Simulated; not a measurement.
# GaAgS2: response to strain

Base system: GaAgS$_{2}$ in the chalcopyrite structure (space group I-42d, No. 122; a = 5.651 Å, c = 10.499 Å). Axes: x, y, z lie along a, b, c of the conventional cell.

Strains are applied to the cell and any free atomic positions relax; under biaxial strain the out-of-plane vector relaxes too.

Level of theory: PBEsol, no spin-orbit coupling.

Notes on the quantities. pressure: mean of the normal stresses, compression positive; energy relative to the base: free energy F.

```tsv
variant	pressure	energy relative to the base	band gap	volume per atom	electron mass
base	0.00 GPa	0 meV/atom	0.93 eV	20.96 Å³	0.12 mₑ along c, 0.14 mₑ across (at Γ)
biaxial strain −4.11 %, plane normal [001], relaxed out of plane	2.08 GPa	+16 meV/atom	0.97 eV	20.40 Å³	0.11 mₑ out of plane, 0.14 mₑ in plane (at Γ)
biaxial strain −2.23 %, plane normal [001], relaxed out of plane	1.07 GPa	+4.6 meV/atom	0.94 eV	20.68 Å³	0.12 mₑ out of plane, 0.14 mₑ in plane (at Γ)
biaxial strain +0.74 %, plane normal [001], relaxed out of plane	-0.32 GPa	+0.5 meV/atom	0.93 eV	21.04 Å³	0.12 mₑ out of plane, 0.14 mₑ in plane (at Γ)
biaxial strain +3.42 %, plane normal [001], relaxed out of plane	-1.38 GPa	+9.5 meV/atom	0.93 eV	21.26 Å³	0.12 mₑ out of plane, 0.14 mₑ in plane (at Γ)
uniaxial strain ε_xx = −0.29 %	0.22 GPa	+0.1 meV/atom	0.94 eV	20.90 Å³	0.12 mₑ along z, 0.14 mₑ across (at Γ)
uniaxial strain ε_yy = +2.87 %	-1.96 GPa	+4.9 meV/atom	0.85 eV	21.56 Å³	0.11 mₑ along z, 0.13 mₑ across (at Γ)
uniaxial strain ε_zz = −0.99 %	?	?	0.97 eV	20.75 Å³	0.12 mₑ along z, 0.14 mₑ across (at Γ)
tensor shear ε_xz = +0.82 %	-0.01 GPa	+0.5 meV/atom	0.93 eV	20.95 Å³	–
```

Question: Complete the table.

Answer: 
- uniaxial strain ε_zz = −0.99 %, pressure: 0.72 GPa
- uniaxial strain ε_zz = −0.99 %, energy relative to the base: +0.6 meV/atom

Effective masses come from finite differences of ±0.01 Å⁻¹. No phonon test of stability was made.
